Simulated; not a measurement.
A structure of (SrO)15/(BaO)5 rock salt (001) superlattice on BaO off equilibrium:

```
CELL_PARAMETERS angstrom
      3.94120     0.00000     0.00000
      0.00000     3.94120     0.00000
      0.00000     0.00000    50.54348
ATOMIC_POSITIONS crystal
  Sr 0.00000 0.00000 0.00000
  O  0.50000 0.50000 0.00000
  Sr 0.50000 0.50000 0.04829
  O  0.00000 0.00000 0.04829
  Sr 0.00000 0.00000 0.09657
  O  0.50000 0.50000 0.09657
  Sr 0.50000 0.50000 0.14486
  O  0.00000 0.00000 0.14486
  Sr 0.00000 0.00000 0.19315
  O  0.50000 0.50000 0.19315
  Sr 0.50000 0.50000 0.24144
  O  0.00000 0.00000 0.24144
  Sr 0.00000 0.00000 0.28972
  O  0.50000 0.50000 0.28972
  Sr 0.50000 0.50000 0.33801
  O  0.00000 0.00000 0.33801
  Sr 0.00000 0.00000 0.38630
  O  0.50000 0.50000 0.38630
  Sr 0.50000 0.50000 0.43459
  O  0.00000 0.00000 0.43459
  Sr 0.00000 0.00000 0.48287
  O  0.50000 0.50000 0.48287
  Sr 0.50000 0.50000 0.53116
  O  0.00000 0.00000 0.53116
  Sr 0.00000 0.00000 0.57945
  O  0.50000 0.50000 0.57945
  Sr 0.50000 0.50000 0.62774
  O  0.00000 0.00000 0.62774
  Sr 0.00000 0.00000 0.67602
  O  0.50000 0.50000 0.67602
  Ba 0.50000 0.50000 0.72774
  O  0.00000 0.00000 0.72774
  Ba 0.00000 0.00000 0.78287
  O  0.50000 0.50000 0.78287
  Ba 0.50000 0.50000 0.83801
  O  0.00000 0.00000 0.83801
  Ba 0.00000 0.00000 0.89315
  O  0.50000 0.50000 0.89315
  Ba 0.50000 0.50000 0.94829
  O  0.00000 0.00000 0.94829
```

All values below come from PBE (plane waves to 420 eV, PAW). No spin–orbit coupling. Its k-point mesh 6×6×1, Fermi–Dirac width 0.01 eV.

Question: What forces act on the atoms (eV/Å, in the order given), and what is the pressure?

Answer: 
```csv
atom,Fx,Fy,Fz
Sr1,0.000,0.000,-0.422
O2,0.000,0.000,0.132
Sr3,0.000,0.000,-0.034
O4,0.000,0.000,-0.094
Sr5,0.000,0.000,0.001
O6,0.000,0.000,0.013
Sr7,0.000,0.000,0.000
O8,0.000,0.000,-0.002
Sr9,0.000,0.000,0.000
O10,0.000,0.000,0.000
Sr11,0.000,0.000,0.000
O12,0.000,0.000,0.000
Sr13,0.000,0.000,0.000
O14,0.000,0.000,0.000
Sr15,0.000,0.000,0.000
O16,0.000,0.000,0.000
Sr17,0.000,0.000,0.000
O18,0.000,0.000,0.000
Sr19,0.000,0.000,0.000
O20,0.000,0.000,0.000
Sr21,0.000,0.000,0.000
O22,0.000,0.000,0.000
Sr23,0.000,0.000,0.000
O24,0.000,0.000,0.002
Sr25,0.000,0.000,-0.001
O26,0.000,0.000,-0.013
Sr27,0.000,0.000,0.034
O28,0.000,0.000,0.094
Sr29,0.000,0.000,0.422
O30,0.000,0.000,-0.132
Ba31,0.000,0.000,0.367
O32,0.000,0.000,-0.267
Ba33,0.000,0.000,0.019
O34,0.000,0.000,0.068
Ba35,0.000,0.000,0.000
O36,0.000,0.000,0.000
Ba37,0.000,0.000,-0.019
O38,0.000,0.000,-0.068
Ba39,0.000,0.000,-0.367
O40,0.000,0.000,0.267
```

Pressure: -1.98 GPa.
